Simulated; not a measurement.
## (ZnSe)1/(CdSe)5 wurtzite (0001) superlattice on CdSe (ZnSe held in this type, which need not be the stable form)

A (0001) superlattice of 1 layers of ZnSe and 5 of CdSe (both in the wurtzite type), in-plane lattice that of CdSe; the cell holds Zn1Se6Cd5 (ZnSe held in this type, which need not be the stable form).

Method: PBE (plane waves to 420 eV, PAW). Scalar-relativistic, without spin–orbit coupling; PBE gaps are too small against experiment. Its k-point mesh 6×6×1, Fermi–Dirac width 0.01 eV.

The period is 21.06 Å, the in-plane lattice vector is 4.383 Å and the strain of bulk ZnSe held on this lattice, in plane and along the normal is +8.28 %, then -4.21 %. The PBE gap of the superlattice over the mesh and listed points off it is 0.55 eV.

```yaml
crystal:
  lattice:
    - [4.38280, 0.00000, 0.00000]
    - [-2.19140, 3.79562, 0.00000]
    - [0.00000, 0.00000, 21.05709]
  atoms:
    - { symbol: Zn, position: [0.33333, 0.66667, 0.99508] }
    - { symbol: Se, position: [0.33333, 0.66667, 0.11333] }
    - { symbol: Cd, position: [0.66667, 0.33333, 0.15517] }
    - { symbol: Se, position: [0.66667, 0.33333, 0.28267] }
    - { symbol: Cd, position: [0.33333, 0.66667, 0.32515] }
    - { symbol: Se, position: [0.33333, 0.66667, 0.45260] }
    - { symbol: Cd, position: [0.66667, 0.33333, 0.49506] }
    - { symbol: Se, position: [0.66667, 0.33333, 0.62251] }
    - { symbol: Cd, position: [0.33333, 0.66667, 0.66495] }
    - { symbol: Se, position: [0.33333, 0.66667, 0.79239] }
    - { symbol: Cd, position: [0.66667, 0.33333, 0.83509] }
    - { symbol: Se, position: [0.66667, 0.33333, 0.96291] }
```
